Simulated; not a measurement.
Take La$_{3}$Tl in the Cu3Au type structure (space group Pm-3m, No. 221; a = 4.9682 Å) as the base.

Levels (PAW): PBEsol (420 eV, scalar-relativistic without spin-orbit coupling); PBEsol+SOC (420 eV, noncollinear with spin-orbit coupling).

The geometry is relaxed with PBEsol.

```
Item              Result
---------------  -------
PBEsol pressure  0.0 GPa
```

**Question.** Predict the pressure from PBEsol+SOC.

**Answer.** The pressure goes from zero to -0.2 GPa.

Single points use the geometry relaxed with PBEsol. The spin-orbit shifts are approximate. Whether these cells are dynamically stable was not tested.
